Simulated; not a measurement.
```yaml
crystal:
  lattice:
    - [4.02460, 0.00000, 0.00000]
    - [0.00000, 4.02460, 0.00000]
    - [0.00000, 0.00000, 28.82125]
  atoms:
    - { symbol: Sr, position: [0.00000, 0.00000, 0.00100] }
    - { symbol: O, position: [0.50000, 0.50000, 0.99979] }
    - { symbol: Ti, position: [0.50000, 0.50000, 0.06672] }
    - { symbol: O, position: [0.50000, 0.00000, 0.06687] }
    - { symbol: O, position: [0.00000, 0.50000, 0.06687] }
    - { symbol: Sr, position: [0.00000, 0.00000, 0.13444] }
    - { symbol: O, position: [0.50000, 0.50000, 0.13444] }
    - { symbol: Ti, position: [0.50000, 0.50000, 0.20216] }
    - { symbol: O, position: [0.50000, 0.00000, 0.20200] }
    - { symbol: O, position: [0.00000, 0.50000, 0.20200] }
    - { symbol: Sr, position: [0.00000, 0.00000, 0.26787] }
    - { symbol: O, position: [0.50000, 0.50000, 0.26908] }
    - { symbol: Hf, position: [0.50000, 0.50000, 0.34264] }
    - { symbol: O, position: [0.50000, 0.00000, 0.34247] }
    - { symbol: O, position: [0.00000, 0.50000, 0.34247] }
    - { symbol: Sr, position: [0.00000, 0.00000, 0.41500] }
    - { symbol: O, position: [0.50000, 0.50000, 0.41531] }
    - { symbol: Hf, position: [0.50000, 0.50000, 0.48841] }
    - { symbol: O, position: [0.50000, 0.00000, 0.48836] }
    - { symbol: O, position: [0.00000, 0.50000, 0.48836] }
    - { symbol: Sr, position: [0.00000, 0.00000, 0.56135] }
    - { symbol: O, position: [0.50000, 0.50000, 0.56139] }
    - { symbol: Hf, position: [0.50000, 0.50000, 0.63444] }
    - { symbol: O, position: [0.50000, 0.00000, 0.63444] }
    - { symbol: O, position: [0.00000, 0.50000, 0.63444] }
    - { symbol: Sr, position: [0.00000, 0.00000, 0.70752] }
    - { symbol: O, position: [0.50000, 0.50000, 0.70748] }
    - { symbol: Hf, position: [0.50000, 0.50000, 0.78046] }
    - { symbol: O, position: [0.50000, 0.00000, 0.78051] }
    - { symbol: O, position: [0.00000, 0.50000, 0.78051] }
    - { symbol: Sr, position: [0.00000, 0.00000, 0.85387] }
    - { symbol: O, position: [0.50000, 0.50000, 0.85356] }
    - { symbol: Hf, position: [0.50000, 0.50000, 0.92623] }
    - { symbol: O, position: [0.50000, 0.00000, 0.92640] }
    - { symbol: O, position: [0.00000, 0.50000, 0.92640] }
```

All values below come from PBE (plane waves to 420 eV, PAW). Scalar-relativistic, without spin–orbit coupling; the runs are not spin-polarised; PBE gaps are too small against experiment. Its k-point mesh 6×6×1, Fermi–Dirac width 0.01 eV.

Task: This cell holds two materials in layers. Name them, and give its gap.

Result: A (001) superlattice of 2 unit cells of SrTiO3 and 5 of SrHfO3 (both in the cubic perovskite type), in-plane lattice that of KTaO3; the cell holds Sr7O21Ti2Hf5 (SrHfO3 held in this type, which need not be the stable form; untilted and non-polar, as the cell's symmetry holds it, where a distortion can lie lower).
* **strain of bulk SrTiO3 held on this lattice, in plane and along the normal**: +2.24 %, then -1.30 %
* **strain of bulk SrHfO3 held on this lattice, in plane and along the normal**: -3.03 %, then +1.45 %
* **PBE gap of the superlattice over the mesh and listed points off it**: 1.86 eV
